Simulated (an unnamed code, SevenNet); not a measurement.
For TaSe₂ (P-3m1, No. 164, 3 atoms in the cell; start mp-11324; undistorted form, which takes a superstructure on cooling), the machine-learned potential SevenNet-l3i5 (trained on PBE and PBE+U data) gives:

- lattice parameter a: 3.499 Å
- lattice parameter c: 6.861 Å

Question: What does PBE-D3(BJ) (plane waves, PAW; the unnamed code) give for the same quantities?

Answer: 
- lattice constant a: 3.439 Å (shrinks by 1.7 %)
- lattice parameter c: 6.149 Å (decreases by 10 %)

Changes are worked out from the printed values.

Unless a cell is named, each level is at its own relaxed cell (SevenNet-l3i5 24.25, PBE-D3(BJ) 20.99 Å³/atom).

Levels without +SOC leave out spin–orbit coupling, which shifts energies and cells of such heavy elements.

Caveats: the relaxation could not lower the start's symmetry, so the cell can be a saddle point above a distorted one (SevenNet-l3i5, PBE-D3(BJ)). The unnamed code's density-functional and Hartree–Fock values are scalar-relativistic unless marked +SOC, with PAW data made under PBE.

A start named mp-… is a Materials Project structure, which need not be a measured phase.
